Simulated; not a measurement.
## MgSe: biaxial strain +2.50 %, plane normal [001], relaxed out of plane

Base system: MgSe in the rock salt structure (space group Fm-3m, No. 225; a = 5.3913 Å). Axes: x, y, z lie along the cube axes.

Modification: biaxial strain +2.50 %, plane normal [001], relaxed out of plane (Cartesian); in-plane vectors clamped, the third vector and the atoms free.

All numbers come from LDA, spin-orbit coupling left out. Settings: 11×11×11 k-points, 0.05 eV Fermi–Dirac smearing.

```json
[
 {"quantity": "volume per atom", "base": "19.59 Å³", "changed": "20.32 Å³", "shift": "+0.73 Å³"},
 {"quantity": "energy relative to the base (free energy F)", "base": "0 meV/atom", "changed": "+11 meV/atom", "shift": "+11 meV/atom"},
 {"quantity": "pressure (mean of the normal stresses, compression positive)", "base": "0.00 GPa", "changed": "-2.17 GPa", "shift": "-2.17 GPa"},
 {"quantity": "band gap", "base": "1.72 eV", "changed": "1.50 eV", "shift": "-0.22 eV"},
 {"quantity": "gap character", "base": "–", "changed": "indirect, Γ → M", "shift": "–"},
 {"quantity": "smallest direct gap", "base": "2.60 eV", "changed": "2.29 eV", "shift": "-0.31 eV"},
 {"quantity": "electron mass", "base": "0.49 mₑ along k, 0.23 mₑ across (at X)", "changed": "0.44 mₑ along k, 0.25 mₑ across (at X)", "shift": "–"},
 {"quantity": "valence-band top at Γ (three highest levels, from the VBM)", "base": "0.00, 0.00, 0.00 eV", "changed": "0.00, 0.00, -0.20 eV", "shift": "–"},
 {"quantity": "out-of-plane strain", "base": "–", "changed": "-1.26 %", "shift": "–"},
 {"quantity": "ratio −ε⊥/ε∥", "base": "–", "changed": "0.51", "shift": "–"},
 {"quantity": "mean in-plane stress (compression positive)", "base": "–", "changed": "-3.2 GPa", "shift": "–"}
]
```

Masses are band curvatures over ±0.01 Å⁻¹ around the edge. Along k means along the line from Γ to the band edge. Whether these cells are dynamically stable was not tested. Labels are those of the standard path for the cell's own space group.
